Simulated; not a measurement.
**A computed series for Ni3Ge: pressure series**

Consider Ni3Ge in the Cu3Au type structure (space group Pm-3m, No. 221; a = 3.578 Å; non-magnetic; a cell from a computed database, its experimental status unchecked).

Cell and atoms are relaxed at each pressure.

Method: Kohn–Sham DFT with the PBE functional, run with PAW and 420 eV plane waves, no spin-orbit coupling, earlier PAW set.

| P (GPa) | V (Å³/atom) |
|---|---|
| -2.00 | 11.580 |
| -1.00 | 11.516 |
| 0.91 | 11.401 |
| 2.11 | 11.332 |
| 4.51 | 11.201 |
| 9.02 | 10.976 |
| 15.02 | 10.711 |
| 22.52 | 10.425 |
| 30.01 | 10.175 |

A third-order Birch–Murnaghan fit to these points gives V₀ = 11.46 Å³/atom, B₀ = 190 GPa and B₀′ = 4.8. At pressure 30 GPa the volume is 88.8 % of V₀.

Load acts through the strain it causes; cell and atoms are relaxed under it. Stability against distortions was not tested. Competing high-pressure phases were not computed. Seeded moments were not kept for the base. The final runs are not spin-polarised.
